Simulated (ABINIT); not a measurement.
## Convergence study of the k-point mesh for BAs (R3m, 2 atoms in the cell)

```yaml
crystal:
  lattice:
    - [0.00000, 2.38283, 2.38283]
    - [2.38283, 0.00000, 2.38283]
    - [2.38283, 2.38283, 0.00000]
  atoms:
    - { symbol: B, position: [0.00606, 0.00606, 0.00606] }
    - { symbol: As, position: [0.25000, 0.25000, 0.25000] }
```

Method: PBE, PAW (JTH v2.0 PBE PAW) (plane waves; ABINIT).

Base settings: pseudos = [B.GGA_PBE-JTH.xml, As.GGA_PBE-JTH.xml]; ecut = 20 Ha; pawecutdg = 40 Ha; occopt = 3; tsmear = 0.02 eV; ngkpt = 5 5 5; nshiftk = 1; shiftk = 0 0 0; potentials = JTH v2.0 PBE PAW; nband = 14.

Only quantities that move along the ladder and can be compared are tabulated.

These are the values that this program gave, and no reference: the one-centre exchange-correlation terms come from a truncated expansion.

The count of work is k-points × plane waves × bands × iterations; it is no time. Core times come from one kind of shared machine, to one figure; runs under 30 s give none.

The starting cell has typed, rounded lattice constants, without a prior relaxation at this level. Its lattice was rescaled by up to half a per cent. One atom was moved a little off its site on purpose. In the base run, with a pressure of about 4 GPa the cell is away from its equilibrium volume at this level.

| ngkpt | free energy less the last step's (meV/atom) | pressure (GPa) | largest difference of a force vector from the last step's (eV/Å) | gap on the mesh (eV) | count of work / last | core time / last (rough) |
|---|---|---|---|---|---|---|
| 2 2 2 | 1458.30 | 16.11 | 0.341 | 0.979 | 0.0016 | – |
| 3 3 3 | 322.37 | 6.43 | 0.102 | 1.009 | 0.0042 | – |
| 4 4 4 | 90.31 | 4.64 | 0.036 | 1.102 | 0.011 | – |
| 5 5 5 | 28.45 | 4.19 | 0.013 | 0.939 | 0.016 | – |
| 6 6 6 | 9.67 | 4.07 | 0.005 | 1.045 | 0.028 | – |
| 7 7 7 | 3.47 | 4.04 | 0.002 | 0.962 | 0.038 | 0.05 |
| 8 8 8 | 1.30 | 4.03 | 0.001 | 0.960 | 0.053 | 0.05 |
| 9 9 9 | 0.51 | 4.03 | 0.000 | 0.989 | 0.073 | 0.08 |
| 11 11 11 | 0.08 | 4.03 | 0.000 | 0.976 | 0.13 | 0.1 |
| 14 14 14 | 0.00 | 4.03 | 0.000 | 0.963 | 0.25 | 0.2 |
| 15 15 15 | 0.00 | 4.03 | 0.000 | 0.945 | 0.30 | 0.3 |
| 19 19 19 | 0.00 | 4.03 | 0.000 | 0.955 | 0.58 | 0.4 |
| 23 23 23 | 0.00 | 4.03 | 0.000 | 0.947 | 1.0 | 1 |

Coarsest ngkpt that holds the free energy within 5 meV/atom of the last step, with all finer ones: 7 7 7, at 0.038 of the last step's count of work and about 0.05 of the last step's time; the step before is off by 9.7 meV/atom.

Coarsest ngkpt that holds the pressure within 1 GPa of the last step, with all finer ones: 4 4 4, at 0.011 of the last step's count of work; the step before is off by 2.4 GPa.

The gap on the mesh jumps up and down from mesh to mesh; it is no smooth measure of convergence.
